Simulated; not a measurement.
# Band gap of theta Al2O3 (model structure) at several levels of theory

No measured value is used here.

```tsv
level (code)	value (eV)	cell (Å³/atom)
LDA	4.84	9.16
PBE	4.46	9.66
PBEsol	4.54	9.42
r²SCAN	?	9.36
HSE06	?	9.36
PBE0	7.31	9.36
```

Question: Some entries are withheld; supply them.

Answer: 
- r²SCAN, value (eV): 5.55
- HSE06, value (eV): 6.57

Computed values are for a static lattice.  LDA, PBE, PBEsol, r²SCAN, HSE06, PBE0: the gap is read on the k mesh or supercell of the run alone and can be too large. Values are at the level's own equilibrium cell; HSE06 at the r²SCAN cell; PBE0 at the r²SCAN cell. K meshes differ between the levels. The program's density-functional and Hartree–Fock values are scalar-relativistic unless marked +SOC, with PAW data made under PBE.

A model structure was made by putting elements into a prototype or built by hand; it is no filed structure, need not be a known phase, and can be a saddle point held by its symmetry.
